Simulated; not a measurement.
Start from AlAs in the zinc blende structure (space group F-43m, No. 216; a = 5.678 Å).

Modification: In takes the place of Al on all its sites; the structure is relaxed again.

Levels (PAW): r2SCAN (500 eV, without spin-orbit coupling); HSE06 (420 eV, spin-orbit coupling left out).

The geometry is relaxed with r2SCAN.

| Quantity | Value |
|---|---|
| r2SCAN band gap | 0.08 eV |

Q: Predict the band gap from HSE06.

A: The band gap grows by 0.28 eV to 0.36 eV.

Single points use the geometry relaxed with r2SCAN. No phonon test of stability was made. A zero or small gap of InAs can be the functional's error rather than a property of the material.
